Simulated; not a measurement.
What Nb interstitial (started 1.56 Å from the nearest host atom), symmetric start does to NbN

Take a 16-atom supercell of NbN in the rock salt structure (space group Fm-3m, No. 225; a = 4.421 Å) at its relaxed geometry as the base.

Perturbation: one Nb atom is added at a cramped site midway between two neighbouring Nb atoms and also midway between two N atoms (not at the roomier tetrahedral site), starting 1.56 Å from the nearest host atom, atoms relaxed at fixed cell.

Level of theory: PBE, no SOC. Settings: 7×7×7 k-points, 0.05 eV Fermi–Dirac smearing.

In the final structure the added atom has 6 N at 1.99–2.64 Å, and two Nb atoms almost as close as the nearest N.

Final structure:

```
Nb9N8
1.0
    0.00000     4.42125     4.42125
    4.42125     0.00000     4.42125
    4.42125     4.42125     0.00000
N Nb
8 9
Direct
  0.00000   0.00000   0.93165
  0.00000   0.00000   0.56835
  0.01832   0.48189   0.99990
  0.98168   0.51811   0.50010
  0.48189   0.01832   0.99990
  0.51811   0.98168   0.50010
  0.50000   0.50000   0.97543
  0.50000   0.50000   0.52457
  0.24788   0.24788   0.27526
  0.24788   0.24788   0.72898
  0.32684   0.67316   0.25000
  0.26361   0.73639   0.75000
  0.67316   0.32684   0.25000
  0.73639   0.26361   0.75000
  0.75212   0.75212   0.22474
  0.75212   0.75212   0.77102
  0.00000   0.00000   0.25000
```

In so small a cell the defect repeats every few ångströms: this is an ordered compound, not a dilute defect. The defect started on the symmetric site and kept its symmetry, so it may sit on a saddle. The final runs are not spin-polarised. The defect cell is not spin-polarised.
